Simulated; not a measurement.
Consider this model of molten germanium selenide (Ge$_{24}$Se$_{36}$). The frame is taken from the liquid, at a set temperature of 1300 K (mean kinetic temperature of the stretch 1321 K), run with the CHGNet potential and a short-range wall. The volume is set by the preparation, not predicted. It is a model cell: composition and starting density were chosen by hand, and all elements were melted together. Levels lie close to the Fermi energy in this frame, and no moments were tried. The stretch lasted under a few ps.

```
Ge2Se3
1.0
   12.07726     0.00000     0.00000
    0.00000    12.07726     0.00000
    0.00000     0.00000    12.07726
Ge Se
24 36
Cartesian
 11.25421   3.39370  10.11329
  5.09689   7.13334   6.22194
  4.37767   5.24095  11.23959
  3.18750   2.42342  10.05316
 11.13604   4.99912   7.28570
  2.33302  11.66332  11.66704
  0.87041  11.07493   3.58342
 10.44362   8.63549   2.68930
  8.48654   9.35570   0.13780
  1.41227   8.70511  10.46081
  1.28943   6.12189   3.56411
  3.39224   1.13718   7.40202
  5.84832   0.38696   7.42666
  5.46013   7.52202   3.45625
  7.91852   5.29727   7.16756
  6.45133   7.49329   0.72608
  7.94996  10.50608   9.74246
  7.28122   0.68827   3.79471
  7.37991   1.55053   9.26444
  4.28996   3.60646   2.48127
 11.70558  11.32140   6.24858
  5.68173   8.38611   8.91281
 10.79081   8.16138   8.49834
 10.28193   4.09228   0.63509
  6.36929   2.82188   1.77235
  3.00721  10.54979   4.21070
  7.25032   8.60191   6.87160
  5.25309   5.45060   4.62049
  2.87345   8.44646   8.56541
 10.57981   5.90677   2.31889
  2.94746   1.92644   0.56092
  6.14010   9.92783   0.33441
  9.06720   4.22145  10.87788
  9.74427  10.50302   8.16126
  6.35516   5.63865   8.94560
  5.74252   2.05400  10.91924
 11.66384   9.19100   4.81886
  8.84536   0.99233  11.11691
  3.27096   5.72722   1.33515
  0.17123   5.36767   9.45201
 10.11474   6.94062   6.13742
  5.80163  10.37741   6.21672
  1.20002   1.68458   6.20623
  2.91227   7.76548   4.62844
  8.96566   8.06879  10.30845
  0.69505   2.34417   8.55429
 11.23210   0.69733   3.94166
  2.90079   4.82030   9.44047
  3.21134  11.06686   8.77293
  0.80308   4.77030   5.87223
  2.89407   8.84936   0.12383
  8.05495   0.98050   6.06076
  4.81063   1.38643   5.64642
 11.95730   2.59706   0.27494
  8.51519  11.69407   1.86026
 11.94438  10.12076   0.15461
  6.52090   5.33036   2.01025
  8.37062   9.84727   3.47924
 11.38512   7.43369  11.09395
  9.14753   3.30282   7.36871
```

Calculation: PBE, scalar-relativistic without spin-orbit coupling, PAW (unnamed code default set, large-core Se) (plane waves to 420 eV). Sampling: one k-point at (1/4, 1/4, 1/4); Fermi-Dirac width 0.1 eV; no spin polarisation. One k-point is coarse where levels lie close to the Fermi energy, as here: forces can move by some tenths of an eV/Å on a denser mesh.

What static pressure (without the ions' kinetic part) does the frame have on this sampling and cutoff?

23.2 kbar

Predict the force on each atom.


| atom | Fx | Fy | Fz |
|---|---|---|---|
| Ge1 | -1.23 | -1.72 | 0.50 |
| Ge2 | -0.63 | 1.06 | 1.65 |
| Ge3 | 0.99 | 0.05 | 0.36 |
| Ge4 | 0.68 | -0.18 | 0.13 |
| Ge5 | -1.34 | 0.02 | -0.43 |
| Ge6 | -0.25 | -0.92 | -0.13 |
| Ge7 | -1.21 | -0.32 | -0.72 |
| Ge8 | -0.08 | 0.31 | -0.85 |
| Ge9 | 0.80 | 0.79 | 1.90 |
| Ge10 | -0.89 | 0.27 | 0.31 |
| Ge11 | -0.41 | -0.23 | -0.04 |
| Ge12 | -2.46 | 0.03 | 1.13 |
| Ge13 | 2.36 | -0.84 | 1.49 |
| Ge14 | -0.50 | 1.04 | -0.28 |
| Ge15 | -0.35 | 1.19 | -0.82 |
| Ge16 | -0.04 | 0.61 | -0.31 |
| Ge17 | -0.58 | 0.65 | 0.30 |
| Ge18 | -0.86 | 0.13 | -0.05 |
| Ge19 | 0.32 | 0.34 | 0.33 |
| Ge20 | -1.73 | 0.14 | 0.39 |
| Ge21 | -0.27 | 0.88 | -0.10 |
| Ge22 | 0.20 | -0.56 | 0.21 |
| Ge23 | 0.08 | 0.82 | -0.60 |
| Ge24 | 0.15 | 1.11 | 2.97 |
| Se25 | 1.52 | -0.61 | -0.16 |
| Se26 | 0.56 | -0.04 | 0.16 |
| Se27 | 0.32 | -0.02 | -0.34 |
| Se28 | 0.39 | -2.22 | 0.07 |
| Se29 | 0.28 | 0.09 | -0.81 |
| Se30 | 0.19 | -0.34 | -0.04 |
| Se31 | 0.00 | -0.29 | -0.07 |
| Se32 | -1.07 | -0.24 | -0.31 |
| Se33 | -1.49 | 0.63 | -1.43 |
| Se34 | 1.02 | 0.21 | -0.86 |
| Se35 | -0.40 | 0.54 | 0.29 |
| Se36 | -0.76 | 0.52 | -0.17 |
| Se37 | 0.73 | -0.20 | 0.03 |
| Se38 | 0.09 | -1.13 | -0.24 |
| Se39 | -0.67 | -0.10 | 0.17 |
| Se40 | 0.67 | 2.25 | 0.23 |
| Se41 | -0.63 | -0.29 | 0.79 |
| Se42 | -0.46 | -0.83 | -0.88 |
| Se43 | 0.13 | -0.55 | 0.01 |
| Se44 | 0.27 | 0.57 | -0.30 |
| Se45 | -1.15 | -1.11 | -1.18 |
| Se46 | 0.06 | -0.93 | -0.36 |
| Se47 | 0.56 | -0.47 | 0.64 |
| Se48 | 0.24 | 0.08 | -0.07 |
| Se49 | -0.04 | -0.15 | 0.17 |
| Se50 | 1.53 | 0.07 | -1.31 |
| Se51 | 0.96 | 0.44 | 0.93 |
| Se52 | 0.86 | -0.02 | -0.07 |
| Se53 | -0.46 | 1.03 | -2.68 |
| Se54 | 0.59 | -0.19 | 0.23 |
| Se55 | 0.38 | -0.42 | -0.11 |
| Se56 | -0.07 | 0.16 | 0.00 |
| Se57 | 1.17 | -0.50 | -0.48 |
| Se58 | -0.20 | 0.11 | -0.02 |
| Se59 | 1.38 | -0.23 | 0.41 |
| Se60 | 0.77 | -0.54 | 0.44 |
(forces in eV/Å)
